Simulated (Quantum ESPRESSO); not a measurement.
**Worked example: self-consistent single point of Au (Fm-3m, 1 atom in the cell) in Quantum ESPRESSO**

Method: PBEsol, GBRV 1.5 ultrasoft (PBESOL) pseudopotentials (plane waves; Quantum ESPRESSO).

Input:

```fortran
&CONTROL
  calculation = 'scf',
  prefix = 'pwscf',
  outdir = './work',
  pseudo_dir = './',
  tprnfor = .true.,
  tstress = .true.,
/
&SYSTEM
  ibrav = 0,
  nat = 1,
  ntyp = 1,
  ecutwfc = 40,
  ecutrho = 320,
  occupations = 'smearing',
  smearing = 'cold',
  degauss = 0.0073499,
/
&ELECTRONS
  conv_thr = 1.0e-11,
  mixing_beta = 0.5,
/
ATOMIC_SPECIES
Au   196.9666  au_pbesol_v1.uspp.F.UPF
CELL_PARAMETERS {angstrom}
   0.0000000000     2.0812650000     2.0812650000
   2.0812650000     0.0000000000     2.0812650000
   2.0812650000     2.0812650000     0.0000000000
ATOMIC_POSITIONS {crystal}
Au    0.0000000000    0.0000000000    0.0000000000
K_POINTS {automatic}
9 9 9  0 0 0
```

Log, with long lists cut:

```
     Message from routine setup:
     using ibrav=0 with symmetry is DISCOURAGED, use correct ibrav instead
     G-vector sticks info
     --------------------
     sticks:   dense  smooth     PW     G-vecs:    dense   smooth      PW
     Sum         673     349    121                11791     4111     869

     bravais-lattice index     =            0
     lattice parameter (alat)  =       5.5621  a.u.
     unit-cell volume          =     121.6771 (a.u.)^3
     number of atoms/cell      =            1
     number of atomic types    =            1
     number of electrons       =        11.00
     number of Kohn-Sham states=           10
     kinetic-energy cutoff     =      40.0000  Ry
     charge density cutoff     =     320.0000  Ry
     scf convergence threshold =      1.0E-11
     mixing beta               =       0.5000
     number of iterations used =            8  plain     mixing
     Exchange-correlation= SLA  PW   PSX  PSC
                           (   1   4  10   8   0   0   0)

     crystal axes: (cart. coord. in units of alat)
               a(1) = (   0.000000   0.707107   0.707107 )
               a(2) = (   0.707107   0.000000   0.707107 )
               a(3) = (   0.707107   0.707107   0.000000 )

     reciprocal axes: (cart. coord. in units 2 pi/alat)
               b(1) = ( -0.707107  0.707107  0.707107 )
               b(2) = (  0.707107 -0.707107  0.707107 )
               b(3) = (  0.707107  0.707107 -0.707107 )

     ./au_pbesol_v1.uspp.F.UPF
     Pseudo is Ultrasoft + core correction, Zval = 11.0
     Using radial grid of  985 points,  7 beta functions with:
     Q(r) pseudized with  6 coefficients,  rinner =    1.900   1.900   1.900
                                                       1.900   1.900   1.900
                                                       1.900

     atomic species   valence    mass     pseudopotential
     Au               11.00   196.96660     Au( 1.00)

     48 Sym. Ops., with inversion, found

   Cartesian axes

     site n.     atom                  positions (alat units)
         1        Au     tau(   1) = (   0.0000000   0.0000000   0.0000000  )

     number of k points=    35  Marzari-Vanderbilt smearing, width (Ry)=  0.0073
                       cart. coord. in units 2pi/alat
        k(    1) = (   0.0000000   0.0000000   0.0000000), wk =   0.0027435
        k(    2) = (   0.0785674   0.0785674  -0.0785674), wk =   0.0219479
        k(    3) = (   0.1571348   0.1571348  -0.1571348), wk =   0.0219479
   [... 32 lines left out ...]

     Dense  grid:    11791 G-vectors     FFT dimensions: (  32,  32,  32)

     Smooth grid:     4111 G-vectors     FFT dimensions: (  24,  24,  24)

     Initial potential from superposition of free atoms

     starting charge      10.9999, renormalised to      11.0000

     Self-consistent Calculation

     iteration #  1     ecut=    40.00 Ry     beta= 0.50
     Davidson diagonalization with overlap
     ethr =  1.00E-02,  avg # of iterations =  4.7

     Threshold (ethr) on eigenvalues was too large:
     Diagonalizing with lowered threshold

     Davidson diagonalization with overlap
     ethr =  6.76E-04,  avg # of iterations =  1.0

     total energy              =    -114.72933642 Ry
     estimated scf accuracy    <       0.07385591 Ry

     iteration #  2     ecut=    40.00 Ry     beta= 0.50
     Davidson diagonalization with overlap
     ethr =  6.71E-04,  avg # of iterations =  2.0

     total energy              =    -114.74877869 Ry
     estimated scf accuracy    <       0.00559642 Ry

     iteration #  3     ecut=    40.00 Ry     beta= 0.50
     Davidson diagonalization with overlap
     ethr =  5.09E-05,  avg # of iterations =  2.5

     total energy              =    -114.74963215 Ry
     estimated scf accuracy    <       0.00033992 Ry

   [... 3 blocks of this kind left out ...]

     iteration #  7     ecut=    40.00 Ry     beta= 0.50
     Davidson diagonalization with overlap
     ethr =  1.57E-10,  avg # of iterations =  2.3

     total energy              =    -114.74967047 Ry
     estimated scf accuracy    <       0.00000001 Ry

     iteration #  8     ecut=    40.00 Ry     beta= 0.50
     Davidson diagonalization with overlap
     ethr =  9.86E-11,  avg # of iterations =  1.8

     End of self-consistent calculation

          k = 0.0000 0.0000 0.0000 (   531 PWs)   bands (ev):

     4.8497   9.7936   9.7936   9.7936  11.1719  11.1719  28.7867  32.4636
    32.4636  32.4636

          k = 0.0786 0.0786-0.0786 (   534 PWs)   bands (ev):

     5.2517   9.6801   9.9176   9.9176  11.1258  11.1258  29.0939  30.2708
    32.8668  32.8668

   [... 33 blocks of this kind left out ...]

     the Fermi energy is    14.3230 ev

!    total energy              =    -114.74967048 Ry
     estimated scf accuracy    <          5.3E-12 Ry
     smearing contrib. (-TS)   =      -0.00001856 Ry
     internal energy E=F+TS    =    -114.74965192 Ry

     The total energy is F=E-TS. E is the sum of the following terms:
     one-electron contribution =       8.79781031 Ry
     hartree contribution      =       8.91403203 Ry
     xc contribution           =     -61.93449565 Ry
     ewald contribution        =     -70.52699860 Ry

     convergence has been achieved in   8 iterations

     Forces acting on atoms (cartesian axes, Ry/au):

     atom    1 type  1   force =     0.00000000    0.00000000    0.00000000

     Total force =     0.000000     Total SCF correction =     0.000000

          total   stress  (Ry/bohr**3)                   (kbar)     P=      -90.49
  -0.00061516  -0.00000000  -0.00000000          -90.49       -0.00       -0.00
  -0.00000000  -0.00061516  -0.00000000           -0.00      -90.49       -0.00
   0.00000000  -0.00000000  -0.00061516            0.00       -0.00      -90.49

   JOB DONE.
```

The run converged in 8 iterations.

The starting cell comes from a database of computed structures (which also holds hypothetical and non-ambient phases and stackings), without a prior relaxation at this level. Its lattice was rescaled by a random factor within 2.5 % of one. With a pressure of about -9 GPa the cell is away from its equilibrium volume at this level.
